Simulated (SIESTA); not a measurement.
**SIESTA run on the (110) slab of CdS (cut from a parent of space group no. 216; 8 atoms in the cell): self-consistent single point**

Method: GGA PBE, numerical atomic orbitals DZP, PseudoDojo PBE standard norm-conserving potentials (rewritten from UPF to PSML) (SIESTA).

This input was run:

```
# files in the folder: Cd.psml S.psml (PseudoDojo PBE standard)
SystemName  CdS
SystemLabel cds

NumberOfAtoms                8
NumberOfSpecies              2
%block ChemicalSpeciesLabel
  1 48 Cd
  2 16 S
%endblock ChemicalSpeciesLabel
LatticeConstant              1.0 Bohr
%block LatticeVectors
    10.943215015    0.000000000    0.000000000
     0.000000000    7.738022189    0.000000000
     0.000000000    0.000000000   38.063037457
%endblock LatticeVectors
AtomicCoordinatesFormat      Ang
%block AtomicCoordinatesAndAtomicSpecies
     0.000000000    1.023696250    9.047404742  1
     2.895450000    3.071088750    7.000001375  1
     0.000000000    1.023696250   13.142090625  1
     2.895450000    3.071088750   11.094787968  1
     1.447725000    1.023696250    7.000001375  2
     4.343175000    3.071088750    9.047404742  2
     1.447725000    1.023696250   11.094787968  2
     4.343175000    3.071088750   13.142090625  2
%endblock AtomicCoordinatesAndAtomicSpecies

XC.functional                GGA
XC.authors                   PBE
PAO.BasisSize                DZP
PAO.EnergyShift              0.01 Ry
MeshCutoff                   300 Ry
%block kgrid.MonkhorstPack
    4   0   0  0.0
    0   6   0  0.0
    0   0   1  0.0
%endblock kgrid.MonkhorstPack
OccupationFunction           FD
ElectronicTemperature        0.02 eV

MaxSCFIterations             150
SCF.Mixer.Method             Broyden
SCF.Mixer.Weight             0.2
SCF.Mixer.History            8
SCF.DM.Tolerance             1.0E-04
Diag.ParallelOverK           true
WriteForces                  true
Charge.Mulliken              end
```

Output, abridged:

```
reinit: Reading from file input.fdf

reinit: System Name: CdS
reinit: System Label: cds

coor:   Atomic-coordinates input format  =     Cartesian coordinates
coor:                                          (in Angstroms)

siesta: Atomic coordinates (Bohr) and species
siesta:      0.00000   1.93451  17.09712  1        1
siesta:      5.47161   5.80352  13.22809  1        2
siesta:      0.00000   1.93451  24.83495  1        3
siesta:      5.47161   5.80352  20.96611  1        4
siesta:      2.73580   1.93451  13.22809  2        5
siesta:      8.20741   5.80352  17.09712  2        6
siesta:      2.73580   1.93451  20.96611  2        7
siesta:      8.20741   5.80352  24.83495  2        8

siesta: System type = slab

initatomlists: Number of atoms, orbitals, and projectors:      8   128   144

siesta: ******************** Simulation parameters ****************************
redata: Spin configuration                          = none
redata: Time-Reversal Symmetry                      = T
redata: Number of Atomic Species                    =        2
redata: Mesh Cutoff                                 =   300.0000 Ry
redata: Net charge of the system                    =     0.0000 |e|
redata: Min. number of SCF Iter                     =        0
redata: Max. number of SCF Iter                     =      150
redata: SCF convergence failure will abort job
redata: SCF mix quantity                            = Hamiltonian
redata: Mix DM or H after convergence               =   F
redata: Recompute H after scf cycle                 =   F
redata: Mix DM in first SCF step                    =   T
redata: No kicks to SCF
redata: DM Mixing Weight for Kicks                  =     0.5000
redata: Require Harris convergence for SCF          =   F
redata: Harris energy tolerance for SCF             =     0.000100 eV
redata: Require DM convergence for SCF              =   T
   [... lines left out ...]
diag: Parallel distribution                         =     1 x     1
diag: Used triangular part                          = Lower
diag: Absolute tolerance                            =  0.100E-15
diag: Orthogonalization factor                      =  0.100E-05
diag: Memory factor                                 =  1.0000

superc: Internal auxiliary supercell:     3 x     5 x     1  =      15
superc: Number of atoms, orbitals, and projectors:    120   1920   2160

                        Single-point calculation

superc: Internal auxiliary supercell:     3 x     5 x     1  =      15
superc: Number of atoms, orbitals, and projectors:    120   1920   2160

outcell: Unit cell vectors (Ang):
        5.790900    0.000000    0.000000
        0.000000    4.094785    0.000000
        0.000000    0.000000   20.142092

outcell: Cell vector modules (Ang)   :    5.790900    4.094785   20.142092
outcell: Cell angles (23,13,12) (deg):     90.0000     90.0000     90.0000
outcell: Cell volume (Ang**3)        :    477.6192
new_DM -- step:     1
Initializing Density Matrix...

Attempting to read DM from file... Failed...
DM filled with atomic data:

InitMesh: MESH = 64 x 48 x 216 = 663552
InitMesh: Mesh cutoff (required, used) =   300.000   317.834 Ry

stepf: Fermi-Dirac step function
        iscf     Eharris(eV)        E_KS(eV)     FreeEng(eV)     dDmax    Ef(eV) dHmax(eV)
   scf:    1   -20235.127435   -20263.798415   -20263.798415  1.550817 -3.392117 12.656042
   scf:    2   -20281.835261   -20273.896512   -20273.896512  0.227978 -3.082931  6.399832
   scf:    3   -20278.146684   -20276.880886   -20276.880886  0.213231 -3.363071  0.668383
   scf:    4   -20276.904122   -20276.892877   -20276.892877  0.006102 -3.400522  0.604038
   scf:    5   -20276.943703   -20276.924534   -20276.924534  0.035245 -3.560263  0.132005
   scf:    6   -20276.926080   -20276.925612   -20276.925612  0.013266 -3.623558  0.066267
   scf:    7   -20276.926350   -20276.926100   -20276.926100  0.003470 -3.616007  0.024004
   scf:    8   -20276.926187   -20276.926150   -20276.926150  0.002160 -3.621886  0.011194
   scf:    9   -20276.926158   -20276.926155   -20276.926155  0.000459 -3.624063  0.002656
   scf:   10   -20276.926156   -20276.926156   -20276.926156  0.000129 -3.624751  0.000772
   scf:   11   -20276.926156   -20276.926156   -20276.926156  0.000041 -3.624875  0.000544
SCF Convergence by DM+H criterion
max |DM_out - DM_in|         :     0.0000405276
max |H_out - H_in|      (eV) :     0.0005441873
SCF cycle converged after 11 iterations

Using DM_out to compute the final energy and forces

siesta: E_KS(eV) =           -20276.9262

siesta: E_KS - E_eggbox =    -20276.9262

siesta: Atomic forces (eV/Ang):
     1    0.151797   -0.000000   -0.156638
     2   -0.992586    0.000000    0.924185
     3   -0.992793    0.000000   -0.923820
     4    0.151637    0.000000    0.156282
     5    0.564536   -0.000000   -0.763764
     6    0.270160    0.000000   -0.446336
     7    0.270491   -0.000000    0.445755
     8    0.564722   -0.000000    0.764200
   Tot   -0.012036    0.000000   -0.000136
   Max    0.992793
   Res    0.505076    sqrt( Sum f_i^2 / 3N )
   Max    0.992793    constrained

Stress tensor Voigt[x,y,z,yz,xz,xy] (kbar):        6.57        5.49       -0.82        0.00        0.00       -0.00
(Free)E + p*V (eV/cell)   -20278.0427
Target enthalpy (eV/cell)   -20276.9262

siesta: Program's energy decomposition (eV):
siesta: Ebs     =     -3194.034145
siesta: Eions   =     29571.405368
siesta: Ena     =      4371.213244
siesta: Ekin    =      7142.202653
siesta: Enl     =       620.166085
siesta: Eso     =         0.000000
siesta: Edftu   =         0.000000
siesta: DEna    =       138.745959
siesta: DUscf   =         4.760580
siesta: DUext   =         0.000000
siesta: Ex      =     -2810.702295
siesta: Ec      =      -171.907013
siesta: Exc     =     -2982.609308
siesta: Eharris =    -20276.926156
siesta: Etot    =    -20276.926156
siesta: FreeEng =    -20276.926156

siesta: Atomic forces (eV/Ang):
siesta:      1    0.151797   -0.000000   -0.156638
siesta:      2   -0.992586    0.000000    0.924185
siesta:      3   -0.992793    0.000000   -0.923820
siesta:      4    0.151637    0.000000    0.156282
siesta:      5    0.564536   -0.000000   -0.763764
siesta:      6    0.270160    0.000000   -0.446336
siesta:      7    0.270491   -0.000000    0.445755
siesta:      8    0.564722   -0.000000    0.764200
siesta: ----------------------------------------
   [... lines left out ...]
siesta: Cell volume =        477.619164 Ang**3
siesta:          -3.74551167         -6.73867182  kBar
   [... lines left out ...]
   4 19.705   1.999   0.862  -0.041   2.002   2.002   2.002   0.350   0.345
              0.354   1.892   1.938   1.904   1.894   1.928   0.070   0.033

              0.060   0.067   0.042

Species: S
Atom  Qatom  Qorb
               3s      3s      3py     3pz     3px     3py     3pz     3px
               3Pdxy   3Pdyz   3Pdz2   3Pdxz   3Pdx2-y2
   5  6.365   1.682   0.074   1.367   1.750   1.507   0.040  -0.115  -0.035
              0.027   0.014   0.019   0.016   0.019
   6  6.289   1.639   0.089   1.419   1.394   1.433   0.064   0.054   0.062
              0.031   0.022   0.028   0.031   0.024
   7  6.289   1.639   0.089   1.419   1.394   1.433   0.064   0.054   0.062
              0.031   0.022   0.028   0.031   0.024
   8  6.365   1.682   0.074   1.367   1.750   1.507   0.040  -0.115  -0.035
              0.027   0.014   0.019   0.016   0.019

mulliken: Qtot =      104.000

Mulliken Atomic Populations:
Atom #   charge [q] valence [e]  Species
     1     0.294538   19.705462  Cd
     2     0.359407   19.640593  Cd
     3     0.359410   19.640590  Cd
     4     0.294535   19.705465  Cd
     5    -0.364730    6.364730  S
     6    -0.289214    6.289214  S
     7    -0.289214    6.289214  S
     8    -0.364732    6.364732  S
 Total    -0.000000

siesta: Electric dipole (a.u.)  =    0.000000    0.000000    0.000003
siesta: Electric dipole (Debye) =    0.000000    0.000000    0.000009
```

The run converged in 11 iterations.

The starting cell has typed, rounded lattice constants, without a prior relaxation at this level. The slab is cut from that crystal, and its faces are unrelaxed. Its lattice was rescaled by up to half a per cent. Spin polarisation is off, though cut faces can carry moments; a gap of a slab can lie between surface states. Values carry the incompleteness of an atom-centred basis. Forces in this geometry exceed 1 eV/Å.
